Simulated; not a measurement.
**(Si,Ge): Ge7Si**

A 32-atom cell of (Si,Ge) started in the hexagonal diamond (lonsdaleite) structure, site fractions Si 0.125, Ge 0.875, short-range order 0.00 among the nearest mixed sites of the first mixed sublattice (0 is random, a negative value favours unlike neighbours), space group P1 at the end.

The mixing enthalpy is taken against the end members in the hexagonal diamond (lonsdaleite) type (which need not be the stable form of every end member), relaxed in the same cell and mesh.

Methods: PBE (plane waves to 420 eV, PAW); PBE with spin-orbit coupling (plane waves to 420 eV, PAW). Geometries and values that name no level are of the first. Values not marked SOC have no spin–orbit coupling; PBE gaps are too small against experiment. Its k-point mesh 3×3×3, Fermi–Dirac width 0.01 eV.

* **volume per atom**: 23.35 Å³
* **Ge–Ge bonds (within 1.22 times the sum of covalent radii)**: 2.488 Å on average, from 2.473 to 2.506 (49)
* **Ge–Si bonds (within 1.22 times the sum of covalent radii)**: 2.439 Å on average, from 2.422 to 2.455 (14)
* **Si–Si bonds (within 1.22 times the sum of covalent radii)**: 2.386 Å on average, from 2.386 to 2.386 (1)
* **mixing enthalpy per site of the mixed sublattice**: 8 meV
* **departure of the mean lattice parameter from Vegard's line**: under 0.15 %, inside the noise of the relaxations
* **PBE gap over the mesh and listed points off it**: closed or nearly so
* **PBE+SOC gap over the mesh and listed points off it**: closed or nearly so

```
CELL_PARAMETERS angstrom
      0.00081    -6.97834    -6.64614
     -0.00014     6.97765    -6.64542
      8.05730    -0.00021     6.64538
ATOMIC_POSITIONS crystal
  Si 0.67743 0.50827 0.24770
  Ge 0.30194 0.63451 0.00084
  Ge 0.79976 0.14052 0.00104
  Ge 0.43337 0.26178 0.75349
  Si 0.55293 0.88551 0.49863
  Ge 0.05050 0.38515 0.49963
  Ge 0.17821 0.01070 0.25089
  Ge 0.92344 0.75836 0.74818
  Ge 0.45464 0.11442 0.49981
  Ge 0.07413 0.24104 0.25016
  Ge 0.57435 0.73626 0.25329
  Ge 0.19737 0.86443 0.99891
  Ge 0.32373 0.48955 0.74974
  Ge 0.81724 0.98882 0.74689
  Ge 0.94387 0.61350 0.49548
  Si 0.69680 0.36775 0.00567
  Si 0.63557 0.30132 0.49875
  Ge 0.26435 0.42836 0.25182
  Ge 0.75865 0.92634 0.25098
  Ge 0.38567 0.05289 0.00037
  Ge 0.51063 0.67692 0.74822
  Ge 0.00827 0.17614 0.74911
  Ge 0.13551 0.80198 0.49967
  Ge 0.88049 0.54810 0.00090
  Ge 0.49695 0.32561 0.25387
  Ge 0.11308 0.44715 0.00049
  Ge 0.61518 0.94807 0.00013
  Ge 0.24039 0.07455 0.74972
  Ge 0.36843 0.70284 0.49964
  Ge 0.86084 0.19961 0.49993
  Ge 0.98898 0.82341 0.24974
  Ge 0.73729 0.56614 0.74631
```
